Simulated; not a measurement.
A structure of Pb-slab on MoTe2 (a run towards one local minimum of the spacing) (MoTe2 trigonal-prismatic (1H); facing atoms over hollows or bridges; layers strained to one cell) off equilibrium:

```yaml
crystal:
  lattice:
    - [3.50361, 0.00000, 0.00000]
    - [-1.75181, 3.03422, 0.00000]
    - [0.00000, 0.00000, 33.11100]
  atoms:
    - { symbol: Te, position: [0.66667, 0.33333, 0.27181] }
    - { symbol: Mo, position: [0.33333, 0.66667, 0.32648] }
    - { symbol: Te, position: [0.66667, 0.33333, 0.38114] }
    - { symbol: Pb, position: [0.00000, 0.00000, 0.46873] }
    - { symbol: Pb, position: [0.33333, 0.66667, 0.55521] }
    - { symbol: Pb, position: [0.66667, 0.33333, 0.64170] }
    - { symbol: Pb, position: [0.00000, 0.00000, 0.72819] }
```

The numbers are results of PBE (plane waves to 420 eV, PAW), not measurements. No spin–orbit coupling; the runs are not spin-polarised. Its k-point mesh 15×15×1, Fermi–Dirac width 0.05 eV. A dipole correction is on.

**Question.** What forces act on the atoms (eV/Å, in the order given)?

**Answer.** 
| atom | Fx | Fy | Fz |
|---|---|---|---|
| Te1 | 0.000 | 0.000 | -0.226 |
| Mo2 | 0.000 | 0.000 | -0.256 |
| Te3 | 0.000 | 0.000 | -0.012 |
| Pb4 | 0.000 | 0.000 | 0.368 |
| Pb5 | 0.000 | 0.000 | -0.059 |
| Pb6 | 0.000 | 0.000 | 0.163 |
| Pb7 | 0.000 | 0.000 | 0.023 |
